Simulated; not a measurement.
## A computed series for InP: response to strain

The reference is InP in the zinc blende structure (space group F-43m, No. 216; a = 5.907 Å). Axes: x, y, z lie along the cube axes.

Strains are applied to the cell and any free atomic positions relax.

All numbers come from r2SCAN (PAW, no SOC).

Candidates:
(a) uniaxial strain ε_zz = −2.50 %
(b) uniaxial strain ε_zz = −0.50 %
(c) uniaxial strain ε_zz = −2.00 %
(d) uniaxial strain ε_zz = −3.00 %
(e) uniaxial strain ε_zz = −1.50 %

Notes on the quantities. energy relative to the base: free energy F.

**Question.** Order them by energy relative to the base, highest first.

**Answer.** (d) uniaxial strain ε_zz = −3.00 % (+7.2 meV/atom), (a) uniaxial strain ε_zz = −2.50 % (+5.0 meV/atom), (c) uniaxial strain ε_zz = −2.00 % (+3.2 meV/atom), (e) uniaxial strain ε_zz = −1.50 % (+1.8 meV/atom), (b) uniaxial strain ε_zz = −0.50 % (+0.2 meV/atom)

Whether these cells are dynamically stable was not tested.
